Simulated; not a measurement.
Consider the following.

```
CaS
1.0
    4.11979     0.00000     0.00000
    0.00000     4.11979     0.00000
    2.05990    -2.05990     2.83456
Ca S
1 1
Direct
  0.00000   0.00000   0.00000
  0.50000   0.50000   0.00000
```

No spin polarisation.

Method: PBE, PAW, 420 eV (no spin-orbit coupling). k-mesh 10×10×10 (Γ-centred); smearing 0.05 eV (Fermi–Dirac).

### Question
Predict the gap character, electron mass, in-plane stress and band gap.

### Answer
* **Gap character**: indirect, Γ → M
* **Electron mass**: 1.4 mₑ along k, 0.33 mₑ across (at X)
* **Mean in-plane stress (compression positive)**: -2.4 GPa
* **Band gap**: 2.43 eV

The cells carry an imposed strain or load. Masses are band curvatures over ±0.01 Å⁻¹ around the edge. Along k means along the line from Γ to the band edge. No phonon test of stability was made. The cell was made from CaS in the rock salt structure (space group Fm-3m, No. 225) by this change: biaxial strain +2.00 %, plane normal [001], relaxed out of plane.
